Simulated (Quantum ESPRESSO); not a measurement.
Convergence test for YH3O3 (P6_3/m, 14 atoms in the cell)

```
CELL_PARAMETERS angstrom
      6.36312     0.00000     0.00000
     -3.18156     5.51062     0.00000
      0.00000     0.00000     3.55261
ATOMIC_POSITIONS crystal
  Y  0.33333 0.66667 0.25000
  Y  0.66667 0.33333 0.75000
  H  0.86154 0.14015 0.25000
  H  0.13846 0.85985 0.75000
  H  0.72139 0.86154 0.75000
  H  0.27861 0.13846 0.25000
  H  0.85985 0.72139 0.25000
  H  0.14015 0.27861 0.75000
  O  0.60314 0.68868 0.75000
  O  0.39686 0.31132 0.25000
  O  0.91446 0.60314 0.25000
  O  0.08554 0.39686 0.75000
  O  0.31132 0.91446 0.75000
  O  0.68868 0.08554 0.25000
```

Computed with PBEsol, GBRV 1.5 ultrasoft (PBESOL) pseudopotentials (plane waves; Quantum ESPRESSO).

The starting cell comes from a database of computed structures (which also holds hypothetical and non-ambient phases and stackings), without a prior relaxation at this level. In the base run, with a pressure of about -4 GPa the cell is away from its equilibrium volume at this level.

Held fixed: ecutwfc = 40 Ry; occupations = fixed; potentials = {Y: y_pbesol_v1.4.uspp.F.UPF, H: h_pbesol_v1.4.uspp.F.UPF, O: o_pbesol_v1.2.uspp.F.UPF}; K_POINTS = automatic 3 3 5 0 0 0; nbnd = 36; conv_thr = 1e-11 Ry; mixing_beta = 0.3.

ΔF is the free energy per atom less that of the last row (640 Ry).

| ecutrho | ΔF (meV/atom) | pressure (GPa) | largest force (eV/Å) | gap on the mesh (eV) |
|---|---|---|---|---|
| 80 Ry | -56.0 | 5.20 | 0.712 | 3.685 |
| 120 Ry | -0.99 | -3.45 | 0.737 | 3.663 |
| 160 Ry | 0.07 | -3.55 | 0.737 | 3.641 |
| 200 Ry | 0.05 | -3.54 | 0.737 | 3.641 |
| 240 Ry | 0.01 | -3.56 | 0.737 | 3.641 |
| 320 Ry | 0.00 | -3.56 | 0.737 | 3.641 |
| 400 Ry | 0.00 | -3.55 | 0.737 | 3.641 |
| 480 Ry | -0.01 | -3.55 | 0.737 | 3.641 |
| 640 Ry | 0.00 | -3.55 | 0.737 | 3.641 |

Pressure within 0.5 GPa of the last row: from ecutrho = 120 Ry on; the one before it is off by 8.8 GPa. The value it settles on is -3.6 GPa at this level of theory and with the other settings as held.

Gaps are taken between levels on the mesh.
